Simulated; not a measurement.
A 47-atom cell of Ru vacancy + Sn on the Ru site in hcp Ru, charge 0, off equilibrium (a step of a relaxation). All values below come from PBE, PAW (plane waves to 420 eV). 4×4×4 shifted k-points, no spin polarisation. The relaxation began from host sites. No random moves were made, so the site's symmetry is held.

```
47
Lattice="8.164 0.000 0.000 0.000 9.427 0.000 0.000 0.000 8.586" Properties=species:S:1:pos:R:3 pbc="T T T"
Ru     0.000     3.143     3.220
Ru     1.361     0.786     3.220
Sn     1.361     3.928     1.073
Ru     0.000     1.571     5.366
Ru     0.000     3.143     7.513
Ru     1.361     0.786     7.513
Ru     1.361     3.928     5.366
Ru     0.000     6.284     1.073
Ru     0.000     7.856     3.220
Ru     1.361     5.500     3.220
Ru     1.361     8.641     1.073
Ru     0.000     6.284     5.366
Ru     0.000     7.856     7.513
Ru     1.361     5.500     7.513
Ru     1.361     8.641     5.366
Ru     2.721     1.571     1.073
Ru     2.721     3.143     3.220
Ru     4.082     0.786     3.220
Ru     4.082     3.928     1.073
Ru     2.721     1.571     5.366
Ru     2.721     3.143     7.513
Ru     4.082     0.786     7.513
Ru     4.082     3.928     5.366
Ru     2.721     6.284     1.073
Ru     2.721     7.856     3.220
Ru     4.082     5.500     3.220
Ru     4.082     8.641     1.073
Ru     2.721     6.284     5.366
Ru     2.721     7.856     7.513
Ru     4.082     5.500     7.513
Ru     4.082     8.641     5.366
Ru     5.443     1.571     1.073
Ru     5.443     3.143     3.220
Ru     6.803     0.786     3.220
Ru     6.803     3.928     1.073
Ru     5.443     1.571     5.366
Ru     5.443     3.143     7.513
Ru     6.803     0.786     7.513
Ru     6.803     3.928     5.366
Ru     5.443     6.284     1.073
Ru     5.443     7.856     3.220
Ru     6.803     5.500     3.220
Ru     6.803     8.641     1.073
Ru     5.443     6.284     5.366
Ru     5.443     7.856     7.513
Ru     6.803     5.500     7.513
Ru     6.803     8.641     5.366
```

Which atoms (counted from 1) feel the largest forces, and how much energy is released by the end of this relaxation?


```tsv
atom	Fx	Fy	Fz	size (eV/Å)
Ru19	1.40	0.19	0.00	1.41
Ru1	-0.59	-0.71	1.06	1.41
Ru5	-0.59	-0.71	-1.06	1.41
Ru16	0.73	-1.20	0.00	1.40
```
Relaxation lowers the energy by 0.64 eV.
